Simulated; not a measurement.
## Pressure series in FeSb2

The reference is FeSb$_{2}$ (space group Pnnm, No. 58; a = 5.773 Å, b = 6.429 Å, c = 3.119 Å; non-magnetic).

Cell and atoms are relaxed at each pressure.

The values are results of PBEsol (PAW; 420 eV plane waves; no spin-orbit coupling), not measurements.

Notes on the quantities. enthalpy: H = E + PV relative to the base's energy.

```
change                 enthalpy  volume per atom
----------------  -------------  ---------------
base                          –         19.29 Å³
pressure −2 GPa   -0.24 eV/atom         19.64 Å³
pressure −1 GPa   -0.12 eV/atom         19.46 Å³
pressure 0.3 GPa  +0.04 eV/atom         19.25 Å³
pressure 0.7 GPa  +0.08 eV/atom         19.18 Å³
pressure 1.5 GPa  +0.18 eV/atom         19.06 Å³
pressure 3 GPa    +0.36 eV/atom         18.84 Å³
pressure 5 GPa    +0.59 eV/atom         18.56 Å³
pressure 7.5 GPa  +0.88 eV/atom         18.25 Å³
pressure 10 GPa   +1.16 eV/atom         17.96 Å³
```

Load acts through the strain it causes; cell and atoms are relaxed under it. Stability against distortions was not tested. Competing high-pressure phases were not computed. Seeded moments were not kept for the base. The base started in Pnn2 and relaxed to Pnnm at this level. All final runs are without spin polarisation.
